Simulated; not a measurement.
**ZrS2 (1×1) on CaF2-ML (1×1), started at antiparallel, no shift (ZrS2 octahedral (1T); facing S atop F, held by symmetry; CaF2-ML a predicted or substrate-bound sheet, here free; layers strained to one cell)**

Values marked by level come from PBE+D3(BJ) (plane waves to 420 eV, PAW); HSE06 (plane waves to 420 eV, PAW). Geometries and values that name no level are of the first. Scalar-relativistic, without spin–orbit coupling; PBE gaps are too small against experiment. Its k-point mesh 9×9×1, Fermi–Dirac width 0.01 eV. HSE06 ran on meshes of its own (9×9×1); its edges and gaps are taken over the mesh and over extra points off it, mostly where PBE has its edges. A dipole correction is on.

```
Property                                                                                                                                     Value
---------------------------------------------------------------------------------------------------  ---------------------------------------------
gap between facing atomic planes                                                                                                            3.17 Å
step of the vacuum level across the stack (top less bottom)                                                                               +0.14 eV
in-plane strain of ZrS2 against the same sheet relaxed alone                                                                                -1.6 %
interaction energy of the frozen layers                                                                                               -12.4 meV/Å²
interaction energy without the D3 term at this geometry                                                                                +1.9 meV/Å²
PBE gap over the mesh and listed points off it                                                       0.92 eV, indirect (lowest direct gap 1.66 eV)
valence and conduction edges under the vacuum level of the lower face                                                             6.17 and 5.24 eV
HSE06 gap at the same geometry                                                                                                             1.70 eV
valence and conduction offsets, upper less lower, from the shift of the potential inside the sheets                             +2.73 and -3.49 eV
pair of offsets from the separate layers' vacuum levels                                                                         +2.50 and -3.72 eV
alignment                                                                                                                      type I (straddling)
```

```
CELL_PARAMETERS angstrom
      3.59184     0.00000     0.00000
     -1.79592     3.11062     0.00000
      0.00000     0.00000    25.90000
ATOMIC_POSITIONS crystal
  F  0.66667 0.33333 0.34497
  Ca 0.00000 0.00000 0.38217
  F  0.33333 0.66667 0.41887
  S  0.33333 0.66667 0.54144
  Zr 0.00000 0.00000 0.59866
  S  0.66667 0.33333 0.65600
```
